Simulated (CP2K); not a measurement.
## Several settings converged on a (001) slab of HgI2 (cut from a parent of space group no. 137; 6 atoms in the cell)

```yaml
crystal:
  lattice:
    - [4.43809, 0.00000, 0.00000]
    - [0.00000, 4.43809, 0.00000]
    - [0.00000, 0.00000, 23.90472]
  atoms:
    - { symbol: Hg, position: [0.00000, 0.00000, 0.36610] }
    - { symbol: Hg, position: [0.50000, 0.50000, 0.63390] }
    - { symbol: I, position: [0.50000, 0.00000, 0.70717] }
    - { symbol: I, position: [0.50000, 0.00000, 0.43937] }
    - { symbol: I, position: [0.00000, 0.50000, 0.29283] }
    - { symbol: I, position: [0.00000, 0.50000, 0.56063] }
```

Base method: CP2K with LDA (Pade form), GPW, DZVP-MOLOPT-SR-GTH basis, GTH-PADE potentials (GTH_POTENTIALS).

Base settings: CUTOFF = 500 Ry; REL_CUTOFF = 50 Ry; SMEAR/METHOD = FERMI_DIRAC; ELECTRONIC_TEMPERATURE = 580.23 K; KPOINTS/SCHEME = MONKHORST-PACK 3 3 1; XC_FUNCTIONAL = PADE; Hg/BASIS_SET = DZVP-MOLOPT-SR-GTH; Hg/POTENTIAL = GTH-PADE-q12; I/BASIS_SET = DZVP-MOLOPT-SR-GTH; I/POTENTIAL = GTH-PADE-q7.

**The vacuum**

The mesh stays at the base's, so the ladder's end is converged at best in this setting alone.

Only quantities that move along the ladder and can be compared are tabulated; forces are left out, as grid noise moves with the cell.

```csv
vacuum between outermost atoms (Å),free energy less the last step's (meV/atom),gap on the mesh (eV)
3.0,-29.03,1.132
4.0,-9.64,1.286
5.0,-2.08,1.401
6.0,-0.29,1.458
7.0,-0.02,1.477
8.0,0.00,1.481
10.0,0.00,1.482
12.0,0.00,1.482
14.0,0.00,1.482
17.0,0.00,1.482
20.0,0.00,1.482
25.0,0.00,1.482
30.0,0.00,1.482
```

Smallest vacuum between outermost atoms (Å) that holds the free energy within 5 meV/atom of the last step, with all finer ones: 5.0; the step before is off by 9.6 meV/atom.

Smallest vacuum between outermost atoms (Å) that holds the gap on the mesh within 0.01 eV of the last step, with all finer ones: 7.0; the step before is off by 0.024 eV.

**The k-point mesh**

Moved along: GAMMA_CENTERED.

Only quantities that move along the ladder and can be compared are tabulated.

| KPOINTS/SCHEME | free energy less the last step's (meV/atom) | largest difference of a force vector from the last step's (eV/Å) | gap on the mesh (eV) |
|---|---|---|---|
| MONKHORST-PACK 2 2 1 | 152.34 | 0.193 | 1.442 |
| MONKHORST-PACK 3 3 1 | 26.68 | 0.035 | 1.482 |
| MONKHORST-PACK 4 4 1 | 5.73 | 0.007 | 1.494 |
| MONKHORST-PACK 5 5 1 | 1.51 | 0.002 | 1.497 |
| MONKHORST-PACK 6 6 1 | 0.45 | 0.000 | 1.499 |
| MONKHORST-PACK 8 8 1 | 0.05 | 0.000 | 1.499 |
| MONKHORST-PACK 9 9 1 | 0.02 | 0.000 | 1.499 |
| MONKHORST-PACK 10 10 1 | 0.01 | 0.000 | 1.499 |
| MONKHORST-PACK 12 12 1 | 0.00 | 0.000 | 1.499 |
| MONKHORST-PACK 14 14 1 | 0.00 | 0.000 | 1.499 |

Coarsest KPOINTS/SCHEME that holds the free energy within 1 meV/atom of the last step, with all finer ones: MONKHORST-PACK 6 6 1; the step before is off by 1.5 meV/atom.

Coarsest KPOINTS/SCHEME that holds the forces within 0.005 eV/Å of the last step, with all finer ones: MONKHORST-PACK 5 5 1; the step before is off by 0.007 eV/Å.

On the base run: the starting cell comes from a database of computed structures (which also holds hypothetical and non-ambient phases and stackings), without a prior relaxation at this level. The slab is cut from that crystal, and its faces are unrelaxed. Its lattice was rescaled by up to half a per cent. Spin-orbit coupling is off. Spin polarisation is off, though cut faces can carry moments; a gap of a slab can lie between surface states. Values carry the incompleteness of an atom-centred basis.
